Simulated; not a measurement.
The reference is TlCl in the CsCl type structure (space group Pm-3m, No. 221; a = 3.9001 Å). Axes: x, y, z lie along the cube axes.

Level of theory: PBE (PAW, no spin-orbit coupling).

Strains are applied to the cell and any free atomic positions relax.

One change was made to it. Results:

The hole mass becomes 0.59 mₑ along x, 0.30 mₑ along y, 0.67 mₑ along z (at X) (base: 0.31 mₑ along k, 0.64 mₑ across (at X)); the pressure (mean of the normal stresses, compression positive) goes from zero to 0.34 GPa.

Problem. Which change produced these results?
(A) uniaxial strain ε_zz = −3.00 %
(B) uniaxial strain ε_zz = +2.00 %
(C) uniaxial strain ε_zz = −1.50 %
(D) uniaxial strain ε_zz = +1.00 %

Solution. C, uniaxial strain ε_zz = −1.50 %. For comparison, the hole mass in the other runs: uniaxial strain ε_zz = +1.00 % gives 0.32 mₑ along k, 0.65 mₑ across (at X); uniaxial strain ε_zz = +2.00 % gives 0.33 mₑ along k, 0.67 mₑ across (at X); uniaxial strain ε_zz = −3.00 % gives 0.55 mₑ along x, 0.28 mₑ along y, 0.72 mₑ along z (at X).

Spin-orbit coupling, missing from the scalar runs, can matter with Tl. The levels and masses belong to the bands next to the band gap. Effective masses come from finite differences of ±0.01 Å⁻¹. Along k means along the line from Γ to the band edge. Stability against distortions was not tested.
